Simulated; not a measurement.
Surface energy of the (111) surface of fcc Rh in its 1x1 cell, outermost plane spacing 2.21 Å in the ideal cut, worked from total energies, which count from the potentials' own zero.

The numbers are results of PBE (plane waves to 420 eV, PAW), not measurements.

Model: 16-atom slab, 33.2 Å thick at the start, 16x16x1 mesh, Fermi-Dirac 0.1 eV, dipole correction, all atoms relaxed; start symmetry kept, larger cells not searched; no spin, no spin-orbit, no U.

| quantity | value |
|---|---|
| slab, Rh16 | -102444.5888 eV |
| bulk cell, Rh, on the slab's in-plane mesh | -6402.8889 eV |
| area of one face | 6.352 Å² |

Task: What surface energy follows, as the mean over the slab's two faces?

Result: the slab holds N = 16 bulk cells, so E(slab) − N·E(bulk) = 1.634 eV. Divided by 2A = 12.70 Å² this is 128.6 meV/Å², and with 1 eV/Å² = 16.02 J/m², γ = 2.06 J/m².
